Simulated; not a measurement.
Band offsets of ZnS less AlP at a (110) junction, both in the zinc blende type on the lattice of AlP, plain interfaces, from a 7/7 superlattice relaxed at PBE. Every level ran on that geometry; hybrids on coarser meshes.

Methods: PBE (plane waves to 420 eV, PAW); HSE06 (plane waves to 420 eV, PAW). Geometries and values that name no level are of the first. No spin–orbit coupling; PBE gaps are too small against experiment. Its k-point mesh 6×5×1, Fermi–Dirac width 0.01 eV. HSE06 ran on meshes of its own (5×4×5, 4×3×1); its edges and gaps are taken over the mesh and over extra points off it, mostly where PBE has its edges.

```csv
level,valence offset (eV),conduction offset (eV),alignment
PBE,-0.49,-0.24,type II
"HSE06 edges, PBE line-up",___,___,–
HSE06,___,___,–
```

Problem. Fill in the missing entries.

Solution. 
- HSE06 edges, PBE line-up, valence offset (eV): -0.73
- HSE06 edges, PBE line-up, conduction offset (eV): +0.03
- HSE06, valence offset (eV): -0.73
- HSE06, conduction offset (eV): +0.03

Against the last row, PBE's valence offset differs by +0.24 eV and its conduction offset by -0.27 eV (PBE less that row).
